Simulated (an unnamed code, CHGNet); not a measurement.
Equilibrium volume per atom of AlB2-type AlB2 at several levels of theory

No measured value is used here.

```tsv
level (code)	value (Å³/atom)
CHGNet-r²SCAN	8.66
LDA (unnamed code)	8.25
PBE (unnamed code)	___
r²SCAN (unnamed code)	8.45
HSE06 (unnamed code)	8.46
```

Question: What belongs in the gaps?

Answer: 
- PBE (unnamed code), value (Å³/atom): 8.59

HSE06: exact exchange on metals is sensitive to the k mesh and can open a false gap. HSE06: the run warned that the count of filled bands differs between k points. Cutoffs and k meshes differ between the levels. The unnamed code's density-functional and Hartree–Fock values are scalar-relativistic unless marked +SOC, with PAW data made under PBE.

Machine-learned potentials (CHGNet-r²SCAN) are trained on DFT data: a solid inside that data is no test of them.
